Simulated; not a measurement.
Ga2O3 in the corundum structure (space group R-3c, No. 167)

```cif
data_Ga12O18
_chemical_formula_sum 'Ga12 O18'
_space_group_name_H-M_alt 'R-3c :H'
_space_group_IT_number 167
_space_group_name_Hall '-R 3 2"c'
_cell_length_a 5.05794
_cell_length_b 5.05794
_cell_length_c 13.62419
_cell_angle_alpha 90.000
_cell_angle_beta 90.000
_cell_angle_gamma 120.000
loop_
_atom_site_label
_atom_site_type_symbol
_atom_site_symmetry_multiplicity
_atom_site_Wyckoff_symbol
_atom_site_fract_x
_atom_site_fract_y
_atom_site_fract_z
_atom_site_occupancy
Ga1 Ga 12 c 0.00000 0.00000 0.14416 1
O1 O 18 e 0.30310 0.30310 0.25000 1
```
(The calculation used a cell of 10 atoms; values per cell refer to that cell.)

The values are results of an electronic-structure code, PBE, PAW, cutoff 420 eV, no spin-orbit coupling, earlier PAW set, not measurements. k-mesh 8×8×8 (Γ-centred); smearing 0.05 eV (Fermi–Dirac).

- Volume per atom: 10.06 Å³
- Density: 6.19 g/cm³
- Band gap: 2.41 eV, indirect, Γ–S₀ (50 % along) → Γ
- Electron mass (principal values): 0.21 mₑ
- Lowest conduction-band minima above the VBM: Γ 2.41 eV
- Total energy: -1853.986 eV/atom (σ→0; compares only within this code and set-up)

Masses are band curvatures over ±0.01 Å⁻¹ around the edge. One number stands for values within 4 % of each other. Stability against distortions was not tested.
